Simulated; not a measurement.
**A series of runs on Ti₄AlN₃ (P6_3/mmc, 16 atoms in the cell)**

```yaml
crystal:
  lattice:
    - [2.99100, 0.00000, 0.00000]
    - [-1.49550, 2.59028, 0.00000]
    - [0.00000, 0.00000, 23.39600]
  atoms:
    - { symbol: Al, position: [0.33333, 0.66667, 0.25000] }
    - { symbol: Al, position: [0.66667, 0.33333, 0.75000] }
    - { symbol: N, position: [0.00000, 0.00000, 0.00000] }
    - { symbol: N, position: [0.00000, 0.00000, 0.50000] }
    - { symbol: Ti, position: [0.00000, 0.00000, 0.15470] }
    - { symbol: Ti, position: [0.00000, 0.00000, 0.65470] }
    - { symbol: Ti, position: [0.00000, 0.00000, 0.34530] }
    - { symbol: Ti, position: [0.00000, 0.00000, 0.84530] }
    - { symbol: Ti, position: [0.33333, 0.66667, 0.05420] }
    - { symbol: Ti, position: [0.66667, 0.33333, 0.55420] }
    - { symbol: Ti, position: [0.33333, 0.66667, 0.44580] }
    - { symbol: Ti, position: [0.66667, 0.33333, 0.94580] }
    - { symbol: N, position: [0.66667, 0.33333, 0.10496] }
    - { symbol: N, position: [0.33333, 0.66667, 0.60496] }
    - { symbol: N, position: [0.66667, 0.33333, 0.39504] }
    - { symbol: N, position: [0.33333, 0.66667, 0.89504] }
```

Base run A: PBEsol, default PAW files made with PBE, self-consistent single point.

Its settings: basis.ecutwfc = 420 eV; kpoints.mp_grid.grid = 9 9 1; hamiltonian.xc = pbesol; hamiltonian.pseudopotentials = {kind: paw} (the program's default PAW files); scf.occupations.method = gaussian; scf.occupations.width = 0.136 eV.

The starting cell comes from a database of published, mostly measured structures (it also holds non-ambient and calculated ones), without a prior relaxation at this level. Spin polarisation is off, so a magnetic state, if there is one, cannot be reached. In the base run, with a pressure of about -6 GPa the cell is away from its equilibrium volume at this level. The program's pressure includes its estimate of the finite-basis (Pulay) stress.

A dash stands where there is no value to compare (another energy zero or no entropy term, no result, no spin, no clean gap, or a mesh too coarse for one). 

```tsv
run	change	pressure (GPa)	largest force (eV/Å)	dispersion energy (eV/atom)
A	base	-5.91	0.516	–
B	hamiltonian.dispersion: default → d3bj [PBEsol-D3BJ]	-12.02	0.539	-0.428
C	hamiltonian.xc: pbesol → rpbe; hamiltonian.dispersion: default → d3bj [RPBE-D3BJ]	-32.81	0.594	-2.430
D	hamiltonian.dispersion: default → d3bjatm [PBEsol-D3BJ-ATM]	-10.74	0.538	-0.383
E	hamiltonian.dispersion: default → d4 [PBEsol-D4]	-8.72	0.563	-0.172
F	basis.ecutwfc: 420 eV → 500 eV; hamiltonian.xc: pbesol → r2scan; hamiltonian.dispersion: default → d4 [r2SCAN-D4]	-3.56	0.205	-0.112
```

Run C against A: The pressure goes from -5.91 to -32.81 GPa and the largest force goes from 0.516 to 0.594 eV/Å.

Run F against A: The pressure goes from -5.91 to -3.56 GPa and the largest force goes from 0.516 to 0.205 eV/Å.

Keys are those of the program.
